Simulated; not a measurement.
## Smallest direct gap on the k points sampled of SbTeI (C2/m, No. 12; cell taken from a computed entry) at several levels of theory

No measured value is used here.

| level (code) | value (eV) |
|---|---|
| LDA | 1.00 |
| PBE+SOC | 0.90 |
| PBEsol | 1.03 |
| r²SCAN+SOC | 1.11 |
| HSE06+SOC | 1.47 |
| PBE0 | 2.17 |

At these levels the smallest gap is indirect and lower: LDA 0.66, PBE+SOC 0.59, PBEsol 0.66, r²SCAN+SOC 0.79, HSE06+SOC 1.06, PBE0 1.75 eV. Computed values are for a static lattice. Levels without +SOC have no spin–orbit coupling; where heavier elements are present it shifts gaps, mostly down, and can invert bands.  Values are at the PBEsol cell. Cutoffs and k meshes differ between the levels. The program's density-functional and Hartree–Fock values are scalar-relativistic unless marked +SOC, with PAW data made under PBE.

The program is a code for electronic structure.
